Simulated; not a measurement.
```yaml
crystal:
  lattice:
    - [-0.00076, 5.74193, 5.73920]
    - [5.74193, -0.00076, 5.73920]
    - [5.74117, 5.74117, 0.00000]
  atoms:
    - { symbol: Al, position: [0.99987, 0.99987, 0.00013] }
    - { symbol: Ga, position: [0.00025, 0.00025, 0.49975] }
    - { symbol: Ga, position: [0.99985, 0.49985, 0.00015] }
    - { symbol: Ga, position: [0.99985, 0.49985, 0.50015] }
    - { symbol: Ga, position: [0.49985, 0.99985, 0.00015] }
    - { symbol: Ga, position: [0.49985, 0.99985, 0.50015] }
    - { symbol: Al, position: [0.49987, 0.49987, 0.00013] }
    - { symbol: Ga, position: [0.50025, 0.50025, 0.49975] }
    - { symbol: As, position: [0.12468, 0.12468, 0.12483] }
    - { symbol: As, position: [0.12468, 0.12468, 0.62581] }
    - { symbol: As, position: [0.12560, 0.62560, 0.12440] }
    - { symbol: As, position: [0.12523, 0.62523, 0.62477] }
    - { symbol: As, position: [0.62560, 0.12560, 0.12440] }
    - { symbol: As, position: [0.62523, 0.12523, 0.62477] }
    - { symbol: As, position: [0.62468, 0.62468, 0.12483] }
    - { symbol: As, position: [0.62468, 0.62468, 0.62581] }
```

The mixing enthalpy is taken against the end members in the zinc blende type, relaxed in the same cell and mesh.

All values below come from PBE (plane waves to 420 eV, PAW). Scalar-relativistic, without spin–orbit coupling; PBE gaps are too small against experiment. Its k-point mesh 4×4×4, Fermi–Dirac width 0.01 eV.

Q: Give the composition and order of this alloy cell, and its volume, bond lengths, mixing enthalpy and gap.

A: A 16-atom cell of (Al,Ga)As started in the zinc blende structure, site fractions Al 0.250, Ga 0.750, short-range order -0.11 in the first shell of the mixed sites (0 is random, a negative value favours unlike neighbours), space group Amm2 at the end, an ordered arrangement that its symmetry holds.
```
Quantity                                                                                               Result
----------------------------------------------------------  -------------------------------------------------
volume per atom                                                                                      23.65 Å³
As–Ga bonds                                                      2.487 Å on average, from 2.485 to 2.491 (24)
Al–As bonds                                                       2.481 Å on average, from 2.481 to 2.481 (8)
mixing enthalpy per site of the mixed sublattice                                                        5 meV
departure of the mean lattice parameter from Vegard's line  under 0.15 %, inside the noise of the relaxations
PBE gap over the mesh and listed points off it                                                        0.45 eV
```
